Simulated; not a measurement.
Start of a relaxation of GaSe on BP-ML (BP-ML is planar boron phosphide; BP-ML a predicted or substrate-bound sheet, here free; layers strained to one cell):

```yaml
crystal:
  lattice:
    - [6.41154, 0.00000, 0.00000]
    - [-3.20577, 5.55256, 0.00000]
    - [0.00000, 0.00000, 26.25000]
  atoms:
    - { symbol: B, position: [0.16667, 0.33333, 0.34286] }
    - { symbol: B, position: [0.16667, 0.83333, 0.34286] }
    - { symbol: B, position: [0.66667, 0.33333, 0.34286] }
    - { symbol: B, position: [0.66667, 0.83333, 0.34286] }
    - { symbol: P, position: [0.33333, 0.16667, 0.34286] }
    - { symbol: P, position: [0.33333, 0.66667, 0.34286] }
    - { symbol: P, position: [0.83333, 0.16667, 0.34286] }
    - { symbol: P, position: [0.83333, 0.66667, 0.34286] }
    - { symbol: Se, position: [0.00000, 0.00000, 0.47429] }
    - { symbol: Se, position: [0.33333, 0.66667, 0.47429] }
    - { symbol: Se, position: [0.66667, 0.33333, 0.47429] }
    - { symbol: Ga, position: [0.00000, 0.66667, 0.51886] }
    - { symbol: Ga, position: [0.33333, 0.33333, 0.51886] }
    - { symbol: Ga, position: [0.66667, 0.00000, 0.51886] }
    - { symbol: Ga, position: [0.00000, 0.66667, 0.61257] }
    - { symbol: Ga, position: [0.33333, 0.33333, 0.61257] }
    - { symbol: Ga, position: [0.66667, 0.00000, 0.61257] }
    - { symbol: Se, position: [0.00000, 0.00000, 0.65714] }
    - { symbol: Se, position: [0.33333, 0.66667, 0.65714] }
    - { symbol: Se, position: [0.66667, 0.33333, 0.65714] }
```

Computed with PBE+D3(BJ) (plane waves to 420 eV, PAW). Scalar-relativistic, without spin–orbit coupling. Its k-point mesh 6×6×1, Fermi–Dirac width 0.01 eV. A dipole correction is on.

Held fixed: the whole cell; free forces relaxed under 0.012 eV/Å.

### Question
What does it relax into, and how much energy is released?

### Answer
The energy falls by 0.060 eV, and the end has space group P3, which the start had and the run cannot lower; the largest move of an atom within the cell is 0.107 Å (P6).

```yaml
crystal:
  lattice:
    - [6.41154, 0.00000, 0.00000]
    - [-3.20577, 5.55256, 0.00000]
    - [0.00000, 0.00000, 26.25000]
  atoms:
    - { symbol: B, position: [0.16670, 0.33339, 0.33950] }
    - { symbol: B, position: [0.16669, 0.83330, 0.33950] }
    - { symbol: B, position: [0.66667, 0.33333, 0.33974] }
    - { symbol: B, position: [0.66661, 0.83331, 0.33950] }
    - { symbol: P, position: [0.33323, 0.16662, 0.34014] }
    - { symbol: P, position: [0.33333, 0.66667, 0.33879] }
    - { symbol: P, position: [0.83338, 0.16662, 0.34014] }
    - { symbol: P, position: [0.83338, 0.66677, 0.34014] }
    - { symbol: Se, position: [0.00000, 0.00000, 0.47461] }
    - { symbol: Se, position: [0.33333, 0.66667, 0.47566] }
    - { symbol: Se, position: [0.66667, 0.33333, 0.47525] }
    - { symbol: Ga, position: [0.99943, 0.66751, 0.52133] }
    - { symbol: Ga, position: [0.33249, 0.33192, 0.52133] }
    - { symbol: Ga, position: [0.66808, 0.00057, 0.52133] }
    - { symbol: Ga, position: [0.99959, 0.66720, 0.61432] }
    - { symbol: Ga, position: [0.33280, 0.33239, 0.61432] }
    - { symbol: Ga, position: [0.66761, 0.00041, 0.61432] }
    - { symbol: Se, position: [0.00000, 0.00000, 0.66081] }
    - { symbol: Se, position: [0.33333, 0.66667, 0.66022] }
    - { symbol: Se, position: [0.66667, 0.33333, 0.66047] }
```
